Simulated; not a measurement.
OH on the 1x1 (0001) surface of hcp Co, ferromagnetic, one in a 2x2 cell, energies for each (21.5 Å²). Energies are against H2O(g) − ½ H2(g), without zero-point or thermal terms; each row is named by its start.

Computed with PBE (plane waves to 420 eV, PAW).

Set-up: 18 atoms, 6.0 Å thick at the start under the adsorbate (thin: gaps and levels are the slab's own); mesh 7x7x1; 0.1 eV smearing; dipole correction on; 8 atoms held, the rest relaxed; each run with such symmetry as its start has; spin-polarised, no spin-orbit, no U, no dispersion correction.

A negative adsorption energy means that the adsorbate is more stable on the surface than in its reference. Starts that drift may end in the same place. Heights count from the host atoms within 0.3 Å of the top one.

```json
[
 {"starting site": "top Co", "E_ads (eV)": "-0.22", "height (Å)": "1.37", "nearest host atom (Å)": "Co 2.00", "bonded to": "3 Co", "Δ work function (eV)": "-1.98", "lateral drift (Å)": "1.4", "moment (μB)": "27.1"},
 {"starting site": "hollow Co-Co-Co", "E_ads (eV)": "?", "height (Å)": "1.41", "nearest host atom (Å)": "Co 2.01", "bonded to": "3 Co", "Δ work function (eV)": "-1.96", "lateral drift (Å)": "0.0", "moment (μB)": "27.0"},
 {"starting site": "hollow Co-Co-Co over Co at depth 2.0 Å", "E_ads (eV)": "-0.22", "height (Å)": "1.37", "nearest host atom (Å)": "Co 2.00", "bonded to": "3 Co", "Δ work function (eV)": "-1.98", "lateral drift (Å)": "0.0", "moment (μB)": "27.1"},
 {"starting site": "bridge Co-Co (span 2.5 Å)", "E_ads (eV)": "-0.22", "height (Å)": "1.37", "nearest host atom (Å)": "Co 2.01", "bonded to": "3 Co", "Δ work function (eV)": "-1.98", "lateral drift (Å)": "0.7", "moment (μB)": "27.1"}
]
```

Question: Some entries are withheld; supply them.

Answer: 
- hollow Co-Co-Co, E_ads (eV): -0.15
